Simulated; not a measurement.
Defect migration in ZrC (Fm-3m): Zr vacancy, neutral cell. The step: a nearby Zr atom hops onto the vacant site; the atom moves 3.28 Å along (0.00, -0.49, -0.49) of the unit cell; the moving atom starts with neighbours 4 C at 2.34, 2 C at 2.37 Å and ends with 4 C at 2.34, 2 C at 2.37 Å. A PBE band (plane-wave PAW, a 2×2×2 k-point mesh shifted by half a step, 64 host sites, 27 SCF runs with any check of the saddle's order, static, no finite-size correction) gives a forward barrier of 5.31 eV. The saddle point's order was not checked, and it lies on a symmetry element of the cell, where a band can be held. Forms of the defect that were not tried may lie lower. The start lies 0.58 eV above the lowest site run (PBE).

Single points at the band's start and saddle point can refine it. Rough cost of one point, in units of the band's mean SCF on the same machine:

```tsv
Level	Cost of one point
PBE, a 3×3×3 k-point mesh shifted by half a step	about 2
r2SCAN at 500 eV, a 2×2×2 k-point mesh shifted by half a step	about 3
```

Problem. Which of these move the barrier by more than 0.1 eV, and how far does each move it?

Solution. PBE, a 3×3×3 k-point mesh shifted by half a step: 0.00 eV; r2SCAN at 500 eV, a 2×2×2 k-point mesh shifted by half a step: +0.16 eV. Each functional is compared with PBE at the same k-points.

The program is an electronic-structure code.
